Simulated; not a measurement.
# A computed series for SrO: response to strain

Start from SrO in the rock salt structure (space group Fm-3m, No. 225; a = 5.195 Å). Axes: x, y, z lie along the cube axes.

Strains are applied to the cell and any free atomic positions relax.

Method: PBE, scalar-relativistic without spin-orbit coupling.

```csv
uniaxial strain ε_zz (%),band gap (eV)
-3,3.16
-2,3.22
-1.5,?
-1,3.28
0,3.33
```

Q: Fit E_g = E₀ + Dε (ε in %) to the rows shown and predict the withheld row.

A: Least squares on the printed values gives E₀ = 3.33 eV, D = 57.0 meV per % of strain (largest residual 0.00 eV); this predicts 3.25 eV, and the run gives 3.25 eV, in agreement.

No phonon test of stability was made.
